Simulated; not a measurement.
Base system: MgO in the rock salt structure (space group Fm-3m, No. 225).

```xyz
2
Lattice="0.0000 2.1071 2.1071 2.1071 0.0000 2.1071 2.1071 2.1071 0.0000" Properties=species:S:1:pos:R:3 pbc="T T T"
O      0.0000     0.0000     0.0000
Mg     2.1071     2.1071     2.1071
```

Level of theory: PBEsol (PAW; 420 eV plane waves; spin-orbit coupling left out).

Base values:

```
Quantity                            Value
----------------------------  -----------
Gap character                 direct at Γ
Gap between the host's bands      4.62 eV
```

Now apply this change: electron doping at 1.0×10^22 cm⁻³ (0.187 per cell), with a uniform compensating background at fixed cell and a 300 K Fermi–Dirac width.

What does the calculation give for the gap character and gap between the host's bands after the change?

The gap character stays direct at Γ; the gap between the host's bands drops by 0.19 eV (4.62 eV → 4.43 eV).

Charged cell with a jellium background: band edges are those of the host's band count, and energies are not comparable with the neutral cell. Gaps are read on the SCF mesh and a high-symmetry path. Relaxations keep the symmetry of their start, so a distortion to a lower symmetry or another phase is not found.
